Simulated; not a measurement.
ZrO2 (Pnma, No. 62, 12 atoms in the cell; start mp-963; a measured phase of this formula has another space group) was calculated with r²SCAN+rVV10 (PAW).

Settings: plane-wave cutoff 500 eV, 8×12×6 k mesh (along the axes of the cell as run), Fermi–Dirac smearing 0.05 eV, scalar-relativistic PAW data made under PBE.

Cell (relaxed at this level):

```
CELL_PARAMETERS angstrom
      5.56958     0.00000     0.00000
      0.00000     3.33540     0.00000
      0.00000     0.00000     6.48057
ATOMIC_POSITIONS crystal
  Zr 0.75295 0.25000 0.10997
  Zr 0.24705 0.75000 0.89003
  Zr 0.74705 0.75000 0.60997
  Zr 0.25295 0.25000 0.39003
  O  0.97553 0.75000 0.33888
  O  0.02447 0.25000 0.66112
  O  0.52447 0.25000 0.83888
  O  0.47553 0.75000 0.16112
  O  0.86012 0.75000 0.92512
  O  0.13988 0.25000 0.07488
  O  0.63988 0.25000 0.42512
  O  0.36012 0.75000 0.57488
```

Task: Give the computed band gap.

Result: 
* **band gap**: 3.40 eV (on the SCF k mesh)

Note: the relaxation could not lower the start's symmetry, so the cell can be a saddle point above a distorted one.

Spin–orbit coupling is not included.

Static lattice: no zero-point or thermal effects.

The result took very roughly 11 core-minutes.

A start named mp-… is a Materials Project structure, which need not be a measured phase.
